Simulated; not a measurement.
GaAs under load (space group R3m), PBE with spin-orbit coupling, rigid bands. Condition of this run: biaxial stress in (111) of 3.6 GPa (compression positive) (the target of the relaxation). Band gap 0.50 eV, N_c = 2.33e17 cm⁻³ and N_v = 3.42e18 cm⁻³ at 300 K, direction-averaged conductivity masses of 0.0474 mₑ (electrons) and 0.252 mₑ (holes). Take k_BT = 0.02585 eV.

Question: Find the intrinsic carrier density and the intrinsic Fermi level.

Answer: n_i = √(N_c N_v) exp(−E_g/2k_BT) = 8.93e17 × exp(−9.67) = 5.6e13 cm⁻³. The level lies (k_BT/2) ln(N_v/N_c) = 35 meV from mid-gap (positive towards the conduction band). Each 0.1 eV added to the gap lowers n_i by a factor of 6.9.

Question: What thermal injection velocity √(2k_BT/πm) do the direction-averaged masses give for a ballistic channel?

Answer: 2.47e7 cm/s for electrons and 1.07e7 cm/s for holes, a ratio of √(m_h/m_e) = 2.31, for dilute carriers. Under this load the holes are much heavier along [111] than in the (111) plane, so their velocity in a real channel depends on its direction.

Rigid bands with the computed gap, which PBE makes much too small in GaAs, so that n_i comes out orders of magnitude too high; masses take one relaxation time for all states. Geometry: cell and atoms relaxed with PBEsol.
